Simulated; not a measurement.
Start of a relaxation of GaN-ML on GaN-ML (facing Ga atop Ga and N atop N, which symmetry holds and which is mostly a maximum against sliding; GaN-ML a predicted or substrate-bound sheet, here free):

```xyz
4
Lattice="3.2070 0.0000 0.0000 -1.6035 2.7774 0.0000 0.0000 0.0000 21.3500" Properties=species:S:1:pos:R:3 pbc="T T T"
Ga     0.0000     1.8516     9.0000
N      1.6035     0.9258     9.0000
Ga     0.0000     1.8516    12.3500
N      1.6035     0.9258    12.3500
```

These are PBE+D3(BJ) (plane waves to 420 eV, PAW) values and carry that method's errors. Scalar-relativistic, without spin–orbit coupling. Its k-point mesh 12×12×1, Fermi–Dirac width 0.01 eV. A dipole correction is on.

Held fixed: the whole cell; free forces relaxed under 0.012 eV/Å.

Problem. What does it relax into, and how much energy is released?

Solution. The energy falls by 0.078 eV, and the end has space group P-6m2, which the start had and the run cannot lower; the largest move of an atom within the cell is 0.290 Å (N4).

```xyz
4
Lattice="3.2070 0.0000 0.0000 -1.6035 2.7774 0.0000 0.0000 0.0000 21.3500" Properties=species:S:1:pos:R:3 pbc="T T T"
Ga     0.0000     1.8516     8.7202
N      1.6035     0.9258     8.7103
Ga     0.0000     1.8516    12.6298
N      1.6035     0.9258    12.6397
```
